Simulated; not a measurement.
Here is the system:

```xyz
5
Lattice="2.8289 1.6333 2.3165 -2.8289 1.6333 2.3165 0.0000 -3.2665 2.3165" Properties=species:S:1:pos:R:3 pbc="T T T"
K      0.0000     0.0000     6.8500
Nb     0.0000     0.0000     3.4492
O      1.4101     0.8141     4.4279
O     -1.4101     0.8141     4.4279
O      0.0000    -1.6283     4.4279
```

All values below come from PBEsol with spin-orbit coupling, rigid bands (plane waves, PAW). Geometry: cell and atoms relaxed with PBEsol.

**Question.** Predict the hole conductivity mass (n e² τ/σ) at 300 K, by direction if it differs.

**Answer.** 2.0 mₑ.

**Question.** Predict the electron conductivity mass (n e² τ/σ) at 300 K, by direction if it differs.

**Answer.** 1.08 (x), 1.08 (y), 0.82 (z) mₑ.

**Question.** And the band gap?

**Answer.** 2.15 eV at this level; semilocal functionals usually fall short of the measured gap.

Rigid bands, one relaxation time for all states, no polarons.

Computed structure with no diffraction record at hand here (it may be known, metastable or hypothetical): KNbO3 (R3m).
